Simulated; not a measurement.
# What biaxial strain +1.51 %, plane normal [001], relaxed out of plane does to CsSnI3

Take CsSnI₃ in the cubic perovskite structure (space group Pm-3m, No. 221; a = 6.271 Å) as the base. Axes: x, y, z lie along the cube axes.

One thing is altered: biaxial strain +1.51 %, plane normal [001], relaxed out of plane (Cartesian); in-plane vectors clamped, the third vector and the atoms free.

The values are results of an electronic-structure code, PBE, PAW, cutoff 420 eV, without spin-orbit coupling, not measurements. Settings: 6×6×6 k-points, 0.05 eV Fermi–Dirac smearing.

The volume per atom rises by 1.43 Å³ to 50.76 Å³ and the space group becomes P4/mmm (No. 123) (base: Pm-3m (No. 221)). The shortest interatomic distance drops by 0.0044 Å to 3.131 Å and the energy goes up by 1.8 meV/atom. The pressure (mean of the normal stresses, compression positive) drops by 0.42 GPa to -0.31 GPa and the band gap increases by 0.08 eV (0.45 eV → 0.53 eV). The gap character comes out as direct at A and the out-of-plane strain is -0.14 %. The ratio −ε⊥/ε∥ is 0.09 and the mean in-plane stress (compression positive) amounts to -0.5 GPa.

Final structure (turned so that z lies along the plane normal):

```xyz
5
Lattice="6.3660 0.0000 0.0000 0.0000 6.3660 0.0000 0.0000 0.0000 6.2625" Properties=species:S:1:pos:R:3 pbc="T T T"
Cs     0.0000     0.0000     0.0000
Sn     3.1830     3.1830     3.1313
I      0.0000     3.1830     3.1313
I      3.1830     3.1830     0.0000
I      3.1830     0.0000     3.1313
```

Cost of the whole job for the changed cell (relaxation, final SCF and bands): roughly 2.6 core-minutes.

Spin-orbit coupling, missing from the scalar runs, can matter with I. Stability against distortions was not tested. Many cubic perovskites are stable only at high temperature; tilts and polar distortions were not tested. Labels are those of the standard path for the cell's own space group.
